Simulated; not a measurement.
InSb (zinc blende), cell In32Sb32, begun in the crystal structure, held near 2 GPa [in the run: it stayed crystalline; mean temperature 278 K (target 300 K)]; MD at a mean temperature of 278 K and a mean pressure of 2.0 GPa, 4.1 ps sampled (in preparation the cell's shape was held), k-points: Γ only, no spin polarisation or spin-orbit coupling.

Prepared at the same level. On the run's last frame a denser k-mesh moved the forces by 0.042 eV/Å rms, the static pressure by -0.73 GPa and the free energy by -71 meV/atom, which is about how far such values are converged. Warnings of the run: stress scf threshold loose, symmetry auto disabled.

### Question
What Sb-In-Sb angle; coordination of Sb (bonds up to In-Sb 3.94 Å) does PBE give?

### Answer

Sb-In-Sb angle: mean 109°, spread 5°, most frequent near 110°
coordination of Sb (bonds up to In-Sb 3.94 Å): 4.00 (4-fold 100 %)
